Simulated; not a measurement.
Relaxed 32-atom cells of In(As,Sb) in the zinc blende type, of low symmetry and near-random order, with the end members in the same type and cell. Here −b is the interaction parameter Ω of a regular solution. Left out are ordered and sheared cells and those that changed their type; one cell stands for each fraction.

Calculation: PBE (plane waves to 420 eV, PAW). No spin–orbit coupling; with elements this heavy it can move edges by tenths of an eV.

```tsv
cell	fraction of Sb	mixing enthalpy (meV a mixed site)
InAs	0	0
In4As3Sb	0.2500	23
In8As5Sb3	0.3750	withheld
In2AsSb	0.5000	28
In8As3Sb5	0.6250	27
In4AsSb3	0.7500	21
InSb	1	0
```

Question: Fit y = y0 + (y1 − y0) x − b x (1 − x), with y0 and y1 the end rows to the rows shown by least squares, with x the second column and y the third, and predict the withheld row.

Answer: The fit gives b = -115, with a root-mean-square miss of 0.7 on the rows shown. At x = 0.3750 it predicts 27; the run gives 28, a miss of -1.
